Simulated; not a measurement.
Base system: BP in the zinc blende structure (space group F-43m, No. 216; a = 4.5484 Å). Axes: x, y, z lie along the cube axes.

Calculations: PBE, PAW, 420 eV (no spin-orbit coupling).

For the base:

```
Property     Value
--------  --------
Pressure  0.01 GPa
```

One thing is altered: uniaxial strain ε_zz = +0.50 %, all other strain components held at zero; the atoms relax in the strained cell.

Estimate the effect on the pressure.

The pressure (mean of the normal stresses, compression positive) shrinks by 0.801 GPa, from 0.01 GPa to -0.80 GPa.

No phonon test of stability was made.
